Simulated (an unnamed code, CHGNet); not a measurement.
# BiOF (P4/nmm, No. 129): properties by level of theory

| level (code) | equilibrium lattice constant a (Å) | c axis length (Å) |
|---|---|---|
| CHGNet 0.3.0 | 3.784 | (withheld) |
| CHGNet-r²SCAN | 3.734 | 6.170 |
| PBEsol (unnamed code) | 3.736 | 6.164 |

Task: Some entries are withheld; supply them.

Result: 
- CHGNet 0.3.0, c axis length (Å): 6.248

Caveats: the cell comes from a level without a dispersion term, which matters for the spacing of layers, chains or molecules (PBEsol). The unnamed code's density-functional and Hartree–Fock values are scalar-relativistic unless marked +SOC, with PAW data made under PBE.

The unnamed code is an electronic-structure program.
